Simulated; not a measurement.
Defect migration in cubic BaSnO3: interstitial Li, charge state +1. The step: a concerted move, in which Li travels most; the atom moves 2.95 Å along (-0.50, 0.00, -0.50) of the unit cell; the moving atom starts with neighbours 2 Ba at 2.46; 4 O at 1.96 Å and ends with 2 Ba at 2.41; 2 O at 1.94, 2 O at 1.96 Å. DFT values are from the program (plane-wave PAW, 420 eV unless said) in a cell of 60 host sites, spin-restricted, static, with no finite-size correction. The two Li sites are equivalent in the cubic crystal, but the 2×2×3 cell, longer along one axis, sets them 0.14 eV apart in PBE (barriers of 0.90 eV forward and 0.76 eV backward), so the barriers hold a cell-size error of that order. The charge state is imposed; whether it is stable for some Fermi level was not computed. Sites that were not tried may lie lower. For the PBE band: the saddle point's order was not checked, and it lies on a symmetry element of the cell, where a band can be held.

| Level | Forward barrier (eV) | Cost of the band or of the saddle's single point |
|---|---|---|
| CHGNet universal potential (has no charge state), its own band | 0.70 | - |
| PBE, one k-point at (0.250, 0.250, 0.250), band relaxed | 0.90 | roughly 29 core-minutes |
| PBE, a 2×2×2 k-point mesh shifted by half a step, same geometries | 0.91 | about 3 core-minutes (a rough figure) |
| r2SCAN at 500 eV, one k-point at (0.250, 0.250, 0.250), same geometries | 1.25 | very roughly 110 core-seconds |

The program is a code for electronic structure.
